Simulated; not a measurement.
Consider MgO in the rock salt structure (space group Fm-3m, No. 225; a = 4.254 Å). Axes: x, y, z lie along the cube axes.

Method: DFT with PBE, PAW potentials and a 420 eV plane-wave cutoff, no SOC, earlier PAW set.

Strains are applied to the cell and any free atomic positions relax; under biaxial strain the out-of-plane vector relaxes too.

One change was made to it. Results:

| quantity | base | after |
|---|---|---|
| energy relative to the base (free energy F) | 0 meV/atom | +3.3 meV/atom |
| band gap | 4.46 eV | 4.59 eV |

**Question.** Which of these changes matches the shifts?
(A) tensor shear ε_xz = +1.38 %
(B) isotropic strain −3.52 %
(C) biaxial strain −1.33 %, plane normal [001], relaxed out of plane
(D) strain tensor (xx, yy, zz, yz, xz, xy) = (+1.92, −0.53, −0.61, −0.69, +0.42, +1.27) %
(E) biaxial strain +1.16 %, plane normal [110], relaxed out of plane

**Answer.** C, biaxial strain −1.33 %, plane normal [001], relaxed out of plane. For comparison, the band gap in the other runs: strain tensor (xx, yy, zz, yz, xz, xy) = (+1.92, −0.53, −0.61, −0.69, +0.42, +1.27) % gives 4.26 eV; isotropic strain −3.52 % gives 5.54 eV; biaxial strain +1.16 %, plane normal [110], relaxed out of plane gives 4.23 eV; tensor shear ε_xz = +1.38 % gives 4.35 eV.

A biaxial case was relaxed in a doubled cell and then solved in the primitive one. Stability against distortions was not tested.
